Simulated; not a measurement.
System: Li2O2 (P6₃/mmc, No. 194). Method: r²SCAN+rVV10 (plane waves, PAW).

Settings: plane-wave cutoff 500 eV, 18×18×6 k mesh (along the axes of the cell as run), Fermi–Dirac smearing 0.05 eV, scalar-relativistic PAW data made under PBE.

Cell (relaxed at this level):

LiO is modelled in the hexagonal space group P6₃/mmc (No. 194), Pearson symbol hP8. Cell: a = 3.101 Å, b = 3.101 Å, c = 7.563 Å, α = 90.00°, β = 90.00°, γ = 120.00°. Li1 on 2a is surrounded by 6 O at 2.115 Å (octahedral). Li2 on 2c has 6 O at 1.947 Å. O on 4f is coordinated by 1 O at 1.529 Å and 3 Li at 1.947 Å and 3 Li at 2.115 Å. (Neighbours: up to the widest gap in distance over summed covalent radii, below 1.35, at either atom; cation-cation and far metal-metal contacts left out.)

Q: Give the computed band gap.

A: 
band gap: 2.81 eV (on the SCF k mesh)

Note: the relaxation could not lower the start's symmetry, so the cell can be a saddle point above a distorted one.

The computed numbers hold no vibrational or temperature effects.

It cost around 80 core-seconds (rough) of CPU time.

The program is an electronic-structure code.
